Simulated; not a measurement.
Consider a 128-atom cell of (B,Al)N started in the wurtzite structure, site fractions B 0.625, Al 0.375, short-range order 0.00 among the nearest mixed sites of the first mixed sublattice (0 is random, a negative value favours unlike neighbours), space group P1 at the end. Its start:

```
CELL_PARAMETERS angstrom
     11.29887     0.06616    -0.02311
     -5.59204     9.69273     0.02533
     -0.01874     0.01303     8.98851
ATOMIC_POSITIONS crystal
  B  0.06635 0.15012 0.99124
  B  0.07159 0.16192 0.50464
  B  0.07240 0.40982 0.99387
  Al 0.07408 0.40109 0.50426
  Al 0.08566 0.66982 0.97830
  Al 0.07543 0.66459 0.50937
  B  0.07997 0.92263 0.99361
  B  0.06907 0.90253 0.49517
  Al 0.33531 0.18350 0.01432
  Al 0.32504 0.16516 0.46759
  B  0.38693 0.44440 0.00514
  Al 0.33841 0.41452 0.50874
  B  0.30521 0.62626 0.00483
  Al 0.32600 0.66374 0.50749
  B  0.32660 0.92660 0.98743
  B  0.32168 0.91120 0.50933
  B  0.56520 0.14500 0.01483
  Al 0.57763 0.17167 0.50790
  B  0.60296 0.43498 0.00010
  B  0.59851 0.42422 0.49539
  B  0.64077 0.68546 0.01702
  Al 0.59340 0.66595 0.50592
  Al 0.56957 0.89846 0.96461
  Al 0.58189 0.91230 0.53041
  Al 0.84508 0.17458 0.98743
  B  0.83235 0.17537 0.51916
  B  0.83058 0.43247 0.98756
  B  0.82945 0.42074 0.50640
  B  0.84442 0.66923 0.99953
  B  0.84422 0.66332 0.48426
  B  0.84908 0.90781 0.99000
  B  0.83113 0.92316 0.51937
  B  0.11236 0.05129 0.25735
  Al 0.17140 0.08212 0.74794
  Al 0.16996 0.32403 0.22656
  B  0.13415 0.31950 0.76992
  B  0.15308 0.57530 0.23885
  B  0.16226 0.57017 0.76552
  Al 0.16156 0.83581 0.24736
  B  0.16336 0.83585 0.74745
  B  0.41033 0.08510 0.24737
  B  0.43784 0.13508 0.77083
  B  0.43859 0.34175 0.24726
  B  0.43103 0.35673 0.75207
  Al 0.42441 0.58652 0.22262
  B  0.41249 0.57938 0.77209
  Al 0.40325 0.83436 0.24015
  B  0.35224 0.80191 0.76888
  Al 0.66622 0.07601 0.25213
  Al 0.66693 0.09771 0.75853
  Al 0.66782 0.34097 0.24654
  B  0.65471 0.34430 0.76185
  B  0.68210 0.58429 0.24450
  Al 0.68125 0.59049 0.75288
  Al 0.68407 0.83855 0.25140
  B  0.67130 0.82081 0.76397
  B  0.91789 0.06782 0.20379
  Al 0.91391 0.07660 0.72510
  Al 0.91559 0.33596 0.24714
  B  0.91905 0.35378 0.75246
  B  0.91386 0.58044 0.24175
  B  0.91770 0.58188 0.74707
  B  0.91902 0.82535 0.24679
  B  0.92127 0.81979 0.73943
  N  0.06773 0.14199 0.17820
  N  0.09939 0.18926 0.68112
  N  0.08757 0.42391 0.17008
  N  0.08269 0.41834 0.70688
  N  0.07199 0.65280 0.18955
  N  0.08332 0.66008 0.72086
  N  0.06875 0.91757 0.17716
  N  0.07354 0.89996 0.67764
  N  0.35483 0.18410 0.21729
  N  0.35294 0.18756 0.69738
  N  0.34985 0.40528 0.16503
  N  0.35257 0.43195 0.71092
  N  0.30673 0.65279 0.17055
  N  0.32095 0.65743 0.71365
  N  0.33263 0.94017 0.16375
  N  0.30763 0.88949 0.68330
  N  0.56743 0.15902 0.18406
  N  0.57718 0.19024 0.71032
  N  0.58797 0.43388 0.17603
  N  0.58358 0.41602 0.67956
  N  0.60987 0.66440 0.17916
  N  0.57215 0.66938 0.71147
  N  0.57605 0.90100 0.17840
  N  0.60989 0.91388 0.73360
  N  0.84702 0.14919 0.19376
  N  0.84420 0.19854 0.69825
  N  0.83805 0.43427 0.16627
  N  0.84928 0.43356 0.68227
  N  0.84231 0.66872 0.18234
  N  0.85543 0.66877 0.67069
  N  0.85367 0.91650 0.17387
  N  0.82955 0.88474 0.68566
  N  0.13046 0.06292 0.42897
  N  0.15331 0.08056 0.95033
  N  0.15827 0.30715 0.43260
  N  0.11680 0.30222 0.93589
  N  0.15726 0.57346 0.41634
  N  0.16477 0.56177 0.93497
  N  0.16832 0.84655 0.44835
  N  0.17122 0.86114 0.92767
  N  0.40575 0.06293 0.43022
  N  0.42400 0.09153 0.93338
  N  0.44974 0.35243 0.42458
  N  0.44693 0.36581 0.93102
  N  0.42210 0.58863 0.42707
  N  0.40018 0.57460 0.94921
  N  0.40631 0.84230 0.44862
  N  0.38087 0.83124 0.92927
  N  0.68124 0.09121 0.46313
  N  0.65709 0.09581 0.96047
  N  0.67764 0.35119 0.45158
  N  0.67556 0.36026 0.93081
  N  0.68577 0.58201 0.42686
  N  0.68650 0.59418 0.95486
  N  0.69261 0.84782 0.45207
  N  0.69018 0.82128 0.94180
  N  0.91034 0.08234 0.49337
  N  0.91519 0.05836 0.93510
  N  0.89494 0.32503 0.44957
  N  0.91718 0.35926 0.93087
  N  0.90376 0.57071 0.42434
  N  0.90323 0.58471 0.92557
  N  0.92411 0.81638 0.42226
  N  0.92471 0.82713 0.92899
```

The mixing enthalpy is taken against the end members in the wurtzite type (which need not be the stable form of BN), relaxed in the same cell and mesh.

Method: PBE (plane waves to 420 eV, PAW). Scalar-relativistic, without spin–orbit coupling; PBE gaps are too small against experiment. Its k-point mesh 2×2×2, Fermi–Dirac width 0.01 eV.

| end member | weight | volume per atom (Å³) | PBE gap (eV) |
|---|---|---|---|
| BN | 0.625 | 5.97 | 5.23 |
| AlN | 0.375 | 10.65 | 4.03 |

**Question.** Predict the alloy's volume, bond lengths, mixing enthalpy and gap.

**Answer.** 
- volume per atom: 7.62 Å³
- B–N bonds (within 1.22 times the sum of covalent radii): 1.630 Å on average, from 1.511 to 1.874 (159)
- Al–N bonds (within 1.22 times the sum of covalent radii): 1.849 Å on average, from 1.775 to 2.336 (97)
- mixing enthalpy per site of the mixed sublattice: 527 meV
- departure of the mean lattice parameter from Vegard's line: +0.5 %
- PBE gap over the mesh and listed points off it: 4.51 eV
